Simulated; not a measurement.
Base system: YN in the rock salt structure (space group Fm-3m, No. 225; a = 4.9060 Å). Axes: x, y, z lie along the cube axes.

Calculations: plane-wave PAW DFT at the PBE level (unnamed code 420 eV), no SOC, earlier PAW set.

Base values:

| Item | Value |
|---|---|
| Smallest direct gap | 0.61 eV |
| Band gap | 0.21 eV |

One thing is altered: the cell is stretched by 1.57 % along x with no lateral relaxation; the atoms relax in the strained cell.

**Question.** What happens to the smallest direct gap?

**Answer.** The smallest direct gap is still 0.61 eV.

**Question.** What does the calculation give for the stress after the change?

**Answer.** The stress (xx, yy, zz, yz, xz, xy; compression positive) is (-4.46, -1.25, -1.25, 0.00, 0.00, 0.00) GPa.

**Question.** How does this affect the band gap?

**Answer.** The band gap is nearly the same (0.21 eV against 0.20 eV).

**Question.** What happens to the energy relative to the base?

**Answer.** The energy increases by 3.3 meV/atom.

Stability against distortions was not tested. A zero or small gap of YN can be the functional's error rather than a property of the material.
